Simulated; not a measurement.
CsCl-type CoAl was calculated with HSE06 (PAW).

Run with plane-wave cutoff 520 eV, 12×12×12 k mesh, Fermi–Dirac smearing of the program's default width, no spin polarisation, scalar-relativistic PAW data made under PBE.

Computed at the level's own relaxed cell.

Hill averages of the elastic tensor: K = 204.0 GPa, G = 152.6 GPa. Volume 11.090 Å³/atom, mean atomic mass 42.957 u.

Work out the density, the sound velocities of a polycrystal and the elastic Debye temperature, and Pugh's ratio at this level.

ρ = 1.66054 × 42.957/11.090 = 6.432 g/cm³. v_l = √[(K + 4G/3)/ρ] = 7.959 km/s and v_t = √(G/ρ) = 4.871 km/s. The mean follows from 3/v_m³ = 1/v_l³ + 2/v_t³: v_m = 5.378 km/s. Θ_D = (ħ/k_B) v_m (6π²/V)^(1/3) = 76.38 K Å s/km × 5.378 × 1.7479 Å⁻¹ = 718 K, counting all atoms of the cell. K/G = 1.34, to be set beside Pugh's rough bound of 1.75 between brittle and ductile metals.

Note: hybrids on metals are sensitive to the k mesh.

The program is a quantum-chemistry and plane-wave code.
